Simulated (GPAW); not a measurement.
```
CELL_PARAMETERS angstrom
      3.99369     0.00000     0.00000
      0.00000     3.99369     0.00000
      0.00000     0.00000     3.99369
ATOMIC_POSITIONS crystal
  Sr 0.00000 0.00000 0.00000
  Ti 0.50000 0.50000 0.50000
  O  0.50000 0.00000 0.50000
  O  0.00000 0.50000 0.50000
  O  0.50000 0.50000 0.00000
```

Method: revPBE+U, GPAW PAW datasets revPBE (gpaw-data 1.0.1) (plane waves; GPAW 25.7.0).

The set-up and first iterations of a GPAW log for SrTiO3 (Pm-3m, 5 atoms in the cell):

```
Input parameters:
  convergence: {bands: -2,
                density: 1e-05,
                energy: 1e-05}
  kpts: {gamma: True,
         size: (4, 4, 4)}
  maxiter: 120
  mode: {ecut: 900.0000000000001,
         name: pw}
  nbands: -4
  occupations: {name: methfessel-paxton,
                order: 0,
                width: 0.02}
  setups: {Ti: :d,2.0}
  symmetry: {symmorphic: False,
             tolerance: 0.0005}
  xc: revPBE

species:
  Sr:
    name: Strontium
    Z: 38.0
    valence: 10
    core: 28
    charge: 0.0
    file: Sr.revPBE.gz

    # Using partial waves for Sr as LCAO basis

  Ti:
    name: Titanium
    Z: 22.0
    valence: 12
    core: 10
    charge: 0.0
    Hubbard: {U: 2.0,  # eV
              l: 2,
              scale: True}
    file: Ti.revPBE.gz

    # Using partial waves for Ti as LCAO basis

  O:
    name: Oxygen
    Z: 8.0
    valence: 6
    core: 2
    charge: 0.0
    file: O.revPBE.gz

   [... lines left out ...]
  Total Charge: 0.000000

Density mixing:
  Method: separate
  Backend: pulay
  Linear mixing parameter: 0.05
  old densities: 5
  Damping of long wavelength oscillations: 50

Hamiltonian:
  XC and Coulomb potentials evaluated on a 56*56*56 grid
  External potential:
    NoExternalPotential

XC parameters: revPBE with 2 nearest neighbor stencil

Number of atoms: 5
Number of atomic orbitals: 30
Number of bands in calculation: 24
Number of valence electrons: 40
Bands to converge: 22

Density initialized from atomic densities
  24 bands from LCAO basis set

Atomic positions and initial magnetic moments

Positions:
   0 Sr     0.000000    0.000000    0.000000    ( 0.0000,  0.0000,  0.0000)
   1 Ti     1.996846    1.996846    1.996846    ( 0.0000,  0.0000,  0.0000)
   2 O      1.996846    0.000000    1.996846    ( 0.0000,  0.0000,  0.0000)
   3 O      0.000000    1.996846    1.996846    ( 0.0000,  0.0000,  0.0000)
   4 O      1.996846    1.996846    0.000000    ( 0.0000,  0.0000,  0.0000)

Unit cell:
           periodic     x           y           z      points  spacing
  1. axis:    yes    3.993693    0.000000    0.000000    28     0.1426
  2. axis:    yes    0.000000    3.993693    0.000000    28     0.1426
  3. axis:    yes    0.000000    0.000000    3.993693    28     0.1426

  Lengths:   3.993693   3.993693   3.993693
  Angles:   90.000000  90.000000  90.000000

Effective grid spacing dv^(1/3) = 0.1426
     iter     time        total  log10-change:
                         energy   eigst   dens
iter:   1 --:--:--   -42.493468   +0.49
iter:   2 --:--:--   -40.585336   -0.49  -0.94
iter:   3 --:--:--   -36.297467   +0.20  -1.01
iter:   4 --:--:--   -36.432527   -0.58  -1.36
iter:   5 --:--:--   -36.773835   -1.42  -1.42
```

Task: Will this run converge, and how will it end?

Result: The run converged in 31 iterations. Its thresholds were met; that alone does not show that basis and mesh suffice. It ends on: free energy E − TS (from the program's reference atoms) -36.5380 eV; top of the valence band (on the code's own zero) 6.05 eV; gap on the k-point mesh 2.06 eV. The log goes on:

```
   [... 4 lines left out ...]
iter:  10 --:--:--   -36.539448   -3.07  -2.59
iter:  11 --:--:--   -36.539506   -2.81  -2.58
iter:  12 --:--:--   -36.538161   -3.44  -2.65
iter:  13 --:--:--   -36.538069   -3.96  -3.27
iter:  14 --:--:--   -36.538037c  -4.95  -3.49
iter:  15 --:--:--   -36.538266c  -3.91  -3.56
iter:  16 --:--:--   -36.537998c  -3.99  -3.10
iter:  17 --:--:--   -36.537995c  -5.24  -3.88
iter:  18 --:--:--   -36.537997c  -5.99  -3.94
   [... 5 lines left out ...]
iter:  24 --:--:--   -36.537991c  -6.80  -4.65
iter:  25 --:--:--   -36.537991c  -7.07  -4.38
iter:  26 --:--:--   -36.537991c  -6.80  -4.71
iter:  27 --:--:--   -36.537990c  -7.22  -4.48
iter:  28 --:--:--   -36.537990c  -7.86c -4.81
iter:  29 --:--:--   -36.537990c  -8.03c -4.93
iter:  30 --:--:--   -36.537990c  -8.18c -5.00
iter:  31 --:--:--   -36.537990c  -8.49c -5.07c
Converged after 31 iterations.

Dipole moment: (-0.000009, -0.000009, -0.000009) |e|*Ang

Energy contributions relative to reference atoms: (reference = -115856.614496)

Kinetic:        +32.624368
Potential:      -37.757292
External:        +0.000000
XC:             -32.104420
Entropy (-ST):   +0.000000
Local:           +0.699354
SIC:             +0.000000
--------------------------
Free energy:    -36.537990
Extrapolated:   -36.537990

Showing only first 2 kpts
 Kpt  Band  Eigenvalues  Occupancy
  0    18      5.63715    2.00000
  0    19      5.63715    2.00000
  0    20      8.10919    0.00000
  0    21      8.10919    0.00000

  1    18      5.42001    2.00000
  1    19      5.42001    2.00000
  1    20      8.18141    0.00000
  1    21      9.02857    0.00000

Fermi level: 6.64946

Gap: 2.062 eV
Transition (v -> c):
  (s=0, k=9, n=19, [0.50, 0.50, 0.50]) -> (s=0, k=0, n=20, [0.00, 0.00, 0.00])
Direct/indirect transitions are different
Direct gap: 2.472 eV
Transition at: (s=0, k=0, n=19, [0.00, 0.00, 0.00])
Energy (eV): -36.53799

Forces in eV/Ang:
  0 Sr    0.00000    0.00000    0.00000
  1 Ti   -0.00000    0.00000   -0.00000
  2 O    -0.00000    0.00000   -0.00000
  3 O     0.00000   -0.00000   -0.00000
  4 O    -0.00000   -0.00000   -0.00000

Stress tensor:
     0.012032     0.000000     0.000000
     0.000000     0.012032     0.000000
     0.000000     0.000000     0.012032
Stress (GPa, Voigt): [1.9278 1.9278 1.9278 0.     0.     0.    ]
```

For comparison: a first run (DFT revPBE, plane waves, GPAW PAW datasets revPBE (gpaw-data 1.0.1)) was changed to give this one (setups: default → {Ti: :d,2.0}), and from it to this one the gap on the mesh goes from 1.775 to 2.062 eV.

The starting cell comes from a database of computed structures (which also holds hypothetical and non-ambient phases and stackings), without a prior relaxation at this level. Its lattice was rescaled by a random factor within 2.5 % of one. Spin polarisation is off. The U value is a test value; it acts on the d shell of Ti, which is formally empty (Ti⁴⁺) in this compound.

The run was DFT revPBE+U, plane waves, GPAW PAW datasets revPBE (gpaw-data 1.0.1). Main settings of its input:

* **mode**: pw
* **ecut**: 900 eV
* **xc**: revPBE
* **setups**: {Ti: :d,2.0}
* **kpts**: 4 4 4
* **mesh shift (steps)**: 0 0 0
* **occupations.name**: methfessel-paxton
* **occupations.width**: 0.02 eV
* **occupations.order**: 0
* **nbands**: -4
* **convergence.density**: 1e-05 e/electron
* **convergence.energy**: 1e-05 eV/electron
